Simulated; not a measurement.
Start of a relaxation of (Ga,Si)(N,C) alloy cell GaCNSi (wurtzite start), prepared with a machine-learned potential:

```yaml
crystal:
  lattice:
    - [6.32185, 0.00000, 0.00000]
    - [0.00000, 5.54780, 0.00000]
    - [0.00000, 0.00000, 4.99333]
  atoms:
    - { symbol: Ga, position: [0.99156, 0.33565, 0.99697] }
    - { symbol: Si, position: [0.50257, 0.32554, 0.00013] }
    - { symbol: Ga, position: [0.25844, 0.83565, 0.99697] }
    - { symbol: Si, position: [0.74743, 0.82554, 0.00013] }
    - { symbol: Si, position: [0.24743, 0.17446, 0.50013] }
    - { symbol: Ga, position: [0.75844, 0.16435, 0.49697] }
    - { symbol: Ga, position: [0.49156, 0.66435, 0.49697] }
    - { symbol: Si, position: [0.00257, 0.67446, 0.50013] }
    - { symbol: C, position: [0.01210, 0.35384, 0.39509] }
    - { symbol: N, position: [0.48074, 0.31175, 0.35981] }
    - { symbol: C, position: [0.23790, 0.85384, 0.39509] }
    - { symbol: N, position: [0.76927, 0.81175, 0.35981] }
    - { symbol: N, position: [0.26926, 0.18825, 0.85982] }
    - { symbol: C, position: [0.73790, 0.14616, 0.89509] }
    - { symbol: C, position: [0.51210, 0.64616, 0.89509] }
    - { symbol: N, position: [0.98074, 0.68825, 0.85982] }
```

Computed with PBE (plane waves to 420 eV, PAW). Spin–orbit coupling is left out. Its k-point mesh 3×4×4, Fermi–Dirac width 0.01 eV.

Held fixed: nothing of the cell; free forces relaxed under 0.03 eV/Å.

Problem. What does it relax into, and how much energy is released?

Solution. The energy falls by 0.186 eV, and the end has space group Pna2_1, which the start had and the run cannot lower.

```yaml
crystal:
  lattice:
    - [6.29031, 0.00000, 0.00000]
    - [0.00000, 5.48075, 0.00000]
    - [0.00000, 0.00000, 5.10768]
  atoms:
    - { symbol: Ga, position: [0.99496, 0.33501, 0.00240] }
    - { symbol: Si, position: [0.50128, 0.32437, 0.99951] }
    - { symbol: Ga, position: [0.25504, 0.83501, 0.00240] }
    - { symbol: Si, position: [0.74872, 0.82437, 0.99951] }
    - { symbol: Si, position: [0.24872, 0.17563, 0.49951] }
    - { symbol: Ga, position: [0.75504, 0.16499, 0.50240] }
    - { symbol: Ga, position: [0.49496, 0.66499, 0.50240] }
    - { symbol: Si, position: [0.00128, 0.67563, 0.49951] }
    - { symbol: C, position: [0.01454, 0.35434, 0.39380] }
    - { symbol: N, position: [0.48242, 0.31405, 0.35629] }
    - { symbol: C, position: [0.23546, 0.85434, 0.39380] }
    - { symbol: N, position: [0.76758, 0.81405, 0.35629] }
    - { symbol: N, position: [0.26758, 0.18595, 0.85629] }
    - { symbol: C, position: [0.73546, 0.14566, 0.89380] }
    - { symbol: C, position: [0.51454, 0.64566, 0.89380] }
    - { symbol: N, position: [0.98242, 0.68595, 0.85629] }
```
